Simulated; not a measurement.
Start from Ru in the hcp (Mg type) structure (space group P6_3/mmc, No. 194; a = 2.722 Å, c = 4.294 Å; relaxed with 0.1 eV smearing). Axes: x lies along a and z along c of the hexagonal cell.

All numbers come from PBE, no spin-orbit coupling.

It is then changed as follows: the cell is compressed by 3.00 % along x with no lateral relaxation; the atoms relax in the strained cell.

Problem. Predict the stress tensor and what it implies for the stiffness.

Solution. Stress of the strained cell less that of the base (GPa, compression positive):
```
   19.5     0.0     0.0
    0.0     5.9     0.0
    0.0     0.0     5.5
```

Then −Δσ_ii/ε with ε = -0.0300 gives secant stiffness values (nonlinear terms included at this strain): C11 ≈ 649 GPa, C12 ≈ 197 GPa and C13 ≈ 183 GPa.

As a check, the harmonic strain energy −½ V₀ Δσ:ε is 25 meV/atom; the computed energy rise is 24 meV/atom.

No phonon test of stability was made. The final runs are not spin-polarised.
